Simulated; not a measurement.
**How far PBE and r2SCAN part for MoSi2, uniaxial stress, 1 GPa tension along z**

Take MoSi₂ (space group P6_222, No. 180; a = 4.613 Å, c = 6.609 Å; a cell from a computed database, its experimental status unchecked) as the base. Axes: x lies along a and z along c of the hexagonal cell.

(Cell as relaxed with PBE.)

Levels (PAW, earlier PAW set): PBE (420 eV, no spin-orbit coupling); r2SCAN (500 eV, without spin-orbit coupling).

Each level relaxes its own structure.

| base | PBE | r2SCAN |
|---|---|---|
| volume per atom | 13.54 Å³ | 13.30 Å³ |
| lattice parameter a | 4.613 Å | 4.585 Å |
| band gap | 0.06 eV | 0.16 eV |

The change: uniaxial stress, 1 GPa tension along z, with the cell and atoms free to relax against it.

```
quantity                                          PBE  r2SCAN
----------------------------  -----------------------  ------
strain response (xx, yy, zz)  (−0.07, −0.07, +0.29) %     ___
smallest direct gap                           0.53 eV     ___
```

Problem. What does r2SCAN give?

Solution. 
- strain response (xx, yy, zz), r2SCAN: (−0.07, −0.07, +0.26) %
- smallest direct gap, r2SCAN: 0.70 eV

PBE's smallest direct gap lies 0.17 eV below r2SCAN's. Neither level is exact; r2SCAN is the comparison here, not a measurement.

Stability under load was not tested beyond the relaxation. The zero or small gap of MoSi2 can change with the level of theory.
